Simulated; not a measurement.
**Worked sum: formation energy of In_Cu in Cu (fcc, Fm-3m)**

Subject: the formation energy of In_Cu in Cu (fcc, Fm-3m). Reaction: 63 Cu (fcc) + In (I4/mmm) → cell A.

A: a supercell of 64 sites of Cu (fcc, Fm-3m) with In on a Cu site (12 Cu at 2.64 Å); spin state with PBE: run without spin.

Method: PAW, neutral cells at 0 K with nuclei at rest, on structures from PBE. The program runs with its default PAW set. Other levels take these structures. The lattices are those relaxed with PBE, so at other levels the solids can be strained. Larger cells are relaxed from a start prepared with the learned potential CHGNet, on a coarser mesh till forces fall under 0.03 eV/Å, which some starts already meet. A dispersion term (D3(BJ), or D4 for r2SCAN) was computed beside these levels and is taken off wherever the name lacks it. The PAW files were made for PBE and serve at the other functionals too. Space groups of crystals are read within 0.01 Å. The In reference cell is fcc slightly squeezed along c, whereas real indium is fcc stretched along c; it is thus a different tetragonal variant from the real metal. Spin-orbit coupling is left out. Mesh and cell size may move defect energies by 0.1 eV or more, so the sign of a smaller value isn't settled. Cell A has symmetry Fm-3m within 0.02 Å and got no random move, so less symmetric positions, which may lie lower, weren't tried.

Total energies of the cells in eV, at zero smearing width. They compare only within one column; the weights balance every element.

```tsv
cell	atoms	weight	r2SCAN
A: Cu:In_Cu	64	+1	-423379.20093
Cu (fcc)	64	−63/64	-424398.58055
In (I4/mmm)	1	−1	-5611.81083
```

r2SCAN: (-423379.20093) − 63/64 × (-424398.58055) − (-5611.81083) = -0.037 eV.
